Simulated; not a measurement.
Band offset of SrTiO3/PbTiO3 (001) on LaAlO3 by the potential line-up, from a (001) superlattice of 4 unit cells of SrTiO3 and 4 of PbTiO3 (both in the cubic perovskite type), in-plane lattice that of LaAlO3 strained by -3 %; the cell holds Sr4O24Ti8Pb4 (PbTiO3 held in this type, which need not be the stable form; untilted and non-polar, as the cell's symmetry holds it, where a distortion can lie lower; ending in P4/mmm with a mean c/a of 1.13, so no longer cubic). Offsets are the edge of PbTiO3 less that of SrTiO3.

Level of theory: PBE (plane waves to 420 eV, PAW). Scalar-relativistic, without spin–orbit coupling; the runs are not spin-polarised; with elements this heavy it can move edges by tenths of an eV. Its k-point mesh 7×7×1, Fermi–Dirac width 0.01 eV.

```tsv
quantity (eV)	SrTiO3	PbTiO3
valence edge over the bulk's mean potential (PBE)	6.877	6.375
conduction edge over the same (PBE)	8.642	7.545
```

In the superlattice the mean electrostatic potential energy in PbTiO3 lies +1.159 eV against that in SrTiO3 (PBE).

Problem. Work out the offsets.

Solution. Valence: 6.375 − (6.877) + (+1.159) = +0.657 eV. Conduction: 7.545 − (8.642) + (+1.159) = +0.062 eV.
